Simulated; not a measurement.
Consider this model of molten Si$_{24}$O$_{48}$W. The frame is taken from the liquid, at a set temperature of 3500 K (mean kinetic temperature of the stretch 3670 K), run with the CHGNet potential and a short-range wall. O atoms were pushed apart under 1.9 Å during the dynamics, to hinder bonds among them. The volume is set by the preparation, not predicted. It is a model cell: composition and starting density were chosen by hand, and all elements were melted together. Formal charges leave 6 electrons over. Levels lie close to the Fermi energy in this frame, and no moments were tried. The stretch lasted under a few ps.

```xyz
73
Lattice="10.3359 0.0000 0.0000 0.0000 10.3359 0.0000 0.0000 0.0000 10.3359" Properties=species:S:1:pos:R:3 pbc="T T T"
Si     9.2609     9.1734     2.4695
Si     5.6044    10.1747     0.5303
Si     5.3235     7.7356     7.7121
Si     4.2935     2.2410     6.4804
Si     5.6262     2.3179     3.9396
Si     2.1730     8.1180     7.7632
Si     1.5011     4.3666     1.1246
Si     3.7507     7.6170     2.2907
Si     5.8028     2.7042     9.0735
Si     1.1676     1.8890     6.9505
Si     8.8371     1.5785     1.8252
Si     1.5971     9.8877     3.0943
Si     6.0870    10.1999     6.1965
Si     0.2046     7.0618     5.7025
Si     6.6287     4.9035     3.2488
Si     5.6094     7.5493     4.6576
Si    10.2589     4.9177     7.4136
Si     0.4862     9.6585     6.0535
Si     6.3353     7.2950     0.2900
Si     3.6877     1.2429     1.6181
Si     9.2057     6.2370     1.4542
Si     2.3190     5.1394     3.4533
Si     8.1670     0.8500     4.2168
Si     4.6123     4.0567     0.8656
O      2.2686     0.6917     2.3160
O      1.0510     6.9427     7.9880
O      0.1038     5.8312     0.4801
O      9.5818     7.5203     2.4052
O      4.2772     1.6631     3.0983
O      8.5923     9.4612     3.9450
O      5.5880     5.0194     2.0355
O      8.9981     3.2003     1.1415
O      3.9562     2.4977     0.5284
O      6.6084     8.9050     0.1404
O      0.2047     9.8671     2.2383
O      9.6830     8.6954     6.1321
O      1.7764     9.6186     7.2147
O      1.2487     3.4136     0.0715
O      5.1507     2.6558     7.7788
O      6.5888     1.0665     3.5276
O      6.1407     1.5632     0.3922
O      2.8124     1.7204     6.9793
O      3.6987     7.5192     7.7928
O      3.1525     5.2222     0.8122
O      8.5698     0.0203     1.4903
O      6.3395     9.0714     4.9662
O      5.1945     8.0673     3.2775
O      5.0992     0.9588     5.7730
O      6.2770     6.1216     4.1563
O     10.3359     0.9878     6.2576
O      6.8115     3.3464     3.8669
O      4.7892     3.4723     5.3508
O      4.0602     0.0046     0.7744
O      0.9901     4.5148     2.6772
O      1.2735    10.3267     4.7376
O      4.6203     7.1173     1.0549
O      2.2452     8.3900     2.3317
O      5.2871     7.0246     6.1080
O      7.5386     0.8312     6.0177
O      5.9286     9.4927     7.6067
O      9.2784     4.5701     8.5759
O      5.7306     6.7124     9.0529
O      8.3871     5.3401     2.5710
O      8.9704     1.9721     3.3222
O      1.7353     6.8868     5.4254
O      5.7082     4.0594     9.7611
O      7.4745     1.7635     8.7124
O      9.6569     5.7436     5.9545
O     10.3334     1.5775     9.5377
O      7.7720     6.7736     0.5518
O      0.1580     3.2420     7.0253
O      2.8671     6.6209     3.5776
W      8.9571     2.5702     9.4179
```

Method: PBE, scalar-relativistic without spin-orbit coupling (plane waves to 420 eV, PAW). Sampling: the zone centre alone; Fermi-Dirac width 0.1 eV; no spin polarisation. One k-point is coarse where levels lie close to the Fermi energy, as here: forces can move by some tenths of an eV/Å on a denser mesh.

**Question.** What static pressure (without the ions' kinetic part) does the frame have on this sampling and cutoff?

**Answer.** 0.36 GPa

**Question.** Predict the force on each atom.

**Answer.** 
| atom | Fx | Fy | Fz |
|---|---|---|---|
| Si1 | -5.01 | -4.72 | 1.30 |
| Si2 | 5.23 | 2.63 | -0.38 |
| Si3 | -0.06 | -1.10 | -0.69 |
| Si4 | 1.17 | 2.07 | -3.14 |
| Si5 | -3.62 | -1.58 | 1.40 |
| Si6 | -0.61 | -3.38 | -0.01 |
| Si7 | 0.07 | 7.19 | 0.72 |
| Si8 | -0.89 | -0.78 | 4.50 |
| Si9 | 6.39 | -5.85 | 6.96 |
| Si10 | -2.20 | 1.74 | 0.69 |
| Si11 | -0.07 | 3.50 | -5.58 |
| Si12 | -0.34 | -3.22 | -0.15 |
| Si13 | 6.93 | -2.50 | -3.25 |
| Si14 | -0.32 | 0.35 | 1.61 |
| Si15 | 5.40 | 0.33 | -1.34 |
| Si16 | 3.60 | 0.48 | 1.55 |
| Si17 | 0.71 | -0.17 | -1.12 |
| Si18 | 4.67 | 7.09 | -0.07 |
| Si19 | -3.82 | -0.94 | -2.10 |
| Si20 | -2.49 | 3.96 | 3.67 |
| Si21 | -1.43 | -1.13 | -0.32 |
| Si22 | 1.51 | -2.12 | 2.26 |
| Si23 | -4.37 | -3.31 | 3.91 |
| Si24 | -1.39 | 3.18 | -0.55 |
| O25 | 2.20 | 3.46 | -1.88 |
| O26 | 0.10 | 1.17 | -0.43 |
| O27 | 0.06 | -0.65 | 1.86 |
| O28 | -0.74 | 3.18 | -0.03 |
| O29 | 1.71 | 1.84 | 0.24 |
| O30 | 0.06 | 3.08 | -0.38 |
| O31 | -1.98 | -3.15 | -2.68 |
| O32 | -0.99 | -3.71 | -1.14 |
| O33 | -0.91 | 1.43 | 1.64 |
| O34 | -1.62 | 1.76 | 0.01 |
| O35 | 7.39 | 2.66 | 0.65 |
| O36 | -2.14 | -5.97 | -0.23 |
| O37 | -0.56 | -1.09 | -0.26 |
| O38 | -0.64 | -4.73 | -4.15 |
| O39 | -3.68 | -0.70 | -5.50 |
| O40 | 1.97 | -1.45 | 0.39 |
| O41 | -0.90 | -2.81 | -1.12 |
| O42 | -0.58 | 1.09 | -0.57 |
| O43 | -1.77 | 2.19 | 0.84 |
| O44 | 0.17 | -3.75 | 1.11 |
| O45 | -2.45 | 0.42 | -1.09 |
| O46 | -1.07 | -0.29 | 2.52 |
| O47 | -5.51 | 1.13 | -4.95 |
| O48 | -4.56 | 2.72 | -0.36 |
| O49 | 0.67 | 0.32 | 1.24 |
| O50 | 0.23 | -1.70 | 1.29 |
| O51 | 0.91 | 4.62 | -1.30 |
| O52 | -0.91 | -4.35 | -0.09 |
| O53 | -0.80 | -3.83 | -2.19 |
| O54 | 0.17 | 0.40 | -0.20 |
| O55 | 1.48 | -2.92 | -3.63 |
| O56 | 2.53 | 1.38 | -2.23 |
| O57 | 1.36 | 3.10 | 0.23 |
| O58 | -0.03 | 0.59 | 4.24 |
| O59 | 0.85 | -0.66 | -2.62 |
| O60 | -1.68 | -3.55 | 2.11 |
| O61 | -2.22 | -1.28 | 2.18 |
| O62 | 1.21 | 2.92 | -0.66 |
| O63 | -2.74 | -1.39 | 1.20 |
| O64 | 1.23 | -0.63 | 3.54 |
| O65 | -1.30 | 1.47 | 0.83 |
| O66 | -1.51 | 3.53 | 3.72 |
| O67 | -1.23 | 2.06 | -0.30 |
| O68 | -0.21 | -0.42 | 1.23 |
| O69 | -0.36 | -1.66 | -1.37 |
| O70 | 1.57 | -0.96 | 0.61 |
| O71 | 2.81 | 0.00 | -0.67 |
| O72 | 3.37 | 0.68 | -3.26 |
| W73 | 1.97 | 2.74 | 1.74 |
(forces in eV/Å)
